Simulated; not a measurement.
K: tensor shear ε_xy = +0.86 %

The reference is K in the bcc (W type) structure (space group Im-3m, No. 229; a = 5.2146 Å; relaxed with 0.1 eV smearing). Axes: x, y, z lie along the cube axes.

One thing is altered: a pure shear with ε_xy = ε_yx = 0.0086; the atoms relax in the strained cell.

All numbers come from PBEsol, PAW, 420 eV (spin-orbit coupling left out). Settings: 18×18×18 k-points, 0.1 eV Fermi–Dirac smearing.

- Space group = Fmmm (No. 69) (base Im-3m (No. 229))
- Energy relative to the base (free energy F) = +0.2 meV/atom
- Pressure (mean of the normal stresses, compression positive) = 0.0 GPa (base 0.0 GPa)
- Band gap = zero (base zero)
- Stress (xx, yy, zz, yz, xz, xy; compression positive) = (0.01, 0.01, 0.01, 0.00, 0.00, -0.05) GPa

Final structure:

```xyz
1
Lattice="-2.5849 2.5849 2.6073 2.5849 -2.5849 2.6073 2.6297 2.6297 -2.6073" Properties=species:S:1:pos:R:3 pbc="T T T"
K      0.0000     0.0000     0.0000
```

Cost of the whole job for the changed cell (relaxation, final SCF and bands): about 60 core-seconds (a rough figure).

Stability against distortions was not tested.
